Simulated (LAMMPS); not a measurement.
An MD run on CeO2 (fluorite) with 30 % of Ce sites Yb, with oxygen vacancies for neutrality, 730 atoms, at 1200 K and 0 GPa, heated as the crystal.

Computed with classical MD, Buckingham potential of Lewis and Catlow, J. Phys. C 18, 1149 (1985), first set, used with rigid ions (no shells), PPPM sums, short-range terms cut at 10 Å, modified for these runs by an r^-4 repulsive force inside the short-range force's maximum (LAMMPS).

```yaml
state_found: slow or partial motion within 100 ps, no clear phase
density: 7.339 ± 0.002 g/cm³
volume_per_atom: 14.244 ± 0.003 Å³
enthalpy_per_atom: -32.1104 ± 0.0007 eV
first peak of g(r), Ce-O: 2.23 Å, height 5.4
coordination number of Ce by O: 7.41 (counted to 3.46 Å)
coordination number of O by Ce: 2.81 (counted to 3.46 Å)
first peak of g(r), O-Yb: 2.23 Å, height 4.5
coordination number of O by Yb: 1.19 (counted to 3.50 Å)
coordination number of Yb by O: 7.40 (counted to 3.50 Å)
most common O-Ce-O angle: in the 3° bin centred on 73.5° (mean of all 102°)
most common Ce-O-Ce angle: in the 3° bin centred on 109.5° (mean of all 110°)
most common Ce-O-Yb angle: in the 3° bin centred on 106.5° (mean of all 107°)
mean_frequency_of_the_velocity_spectrum: 10.7 THz
cost: about 50 core-minutes (a rough figure)
```

Potential: Lewis and Catlow, J. Phys. C 18, 1149 (1985), first set; O-O C6 of 27.879 eV Å6 from the Catlow library, as the file leaves it open.

Caution: the potential ionic pair potential lewis1985a is fitted to static crystal properties with a polarisable anion, which is rigid here. Caution: the random arrangement on this lattice is imposed, and need not be a phase that exists in equilibrium.

States go by the mean squared displacement: a species diffuses where it passes 1.5 Å², still rises and gives D over 1e-6 cm²/s; a crystal has left its structure where atoms lie 0.35 Å off their sites on average or a cubic box changes its shape by 3 %.

Uncertainties are statistical and leave out the potential's own error.
